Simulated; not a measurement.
# Cs2AgBiBr6 under a change: biaxial strain +1.88 %, plane normal [111], relaxed out of plane

The reference is Cs2AgBiBr6 (space group Fm-3m, No. 225; a = 11.479 Å). Axes: x, y, z lie along the cube axes.

One thing is altered: biaxial strain +1.88 %, plane normal [111], relaxed out of plane (Cartesian); in-plane vectors clamped, the third vector and the atoms free.

The values are results of plane-wave PAW DFT at the PBE level (unnamed code 420 eV), spin-orbit coupling left out, not measurements. k-mesh 5×5×5 (Γ-centred); smearing 0.05 eV (Fermi–Dirac).

- Volume per atom = 38.45 Å³ (base 37.81 Å³)
- Shortest interatomic distance = 2.879 Å (base 2.854 Å)
- Energy relative to the base (free energy F) = +2.3 meV/atom
- Band gap = 1.31 eV (base 1.33 eV)
- Gap character = indirect, F → T
- Smallest direct gap = 2.23 eV (base 2.30 eV)
- Electron mass = 0.35 mₑ along k, 0.26 mₑ across (at L) (base 0.35 mₑ along k, 0.26 mₑ across (at L))
- Out-of-plane strain = -2.04 %
- Ratio −ε⊥/ε∥ = 1.09
- Mean in-plane stress (compression positive) = -0.5 GPa

Final structure (turned so that z lies along the plane normal):

```
Cs2AgBiBr6
1.0
    8.26955     0.00000     0.00000
    4.13477     7.16164     0.00000
    4.13477    -2.38721     6.49202
Bi Ag Cs Br
1 1 2 6
Direct
  0.00000   0.00000   0.00000
  0.00000   0.50000   0.50000
  0.49752   0.25124   0.75372
  0.50248   0.74876   0.24628
  0.99755   0.75173   0.25316
  0.50144   0.74928   0.74684
  0.00245   0.24827   0.74684
  0.49856   0.25072   0.25316
  0.99755   0.25072   0.25316
  0.00245   0.74928   0.74684
```

Cost of the whole job for the changed cell (relaxation, final SCF and bands): very roughly 2.3 core-minutes.

Spin-orbit coupling, missing from the scalar runs, can matter with Bi. Masses are band curvatures over ±0.01 Å⁻¹ around the edge. Along k means along the line from Γ to the band edge. Whether these cells are dynamically stable was not tested. Labels are those of the standard path for the cell's own space group.
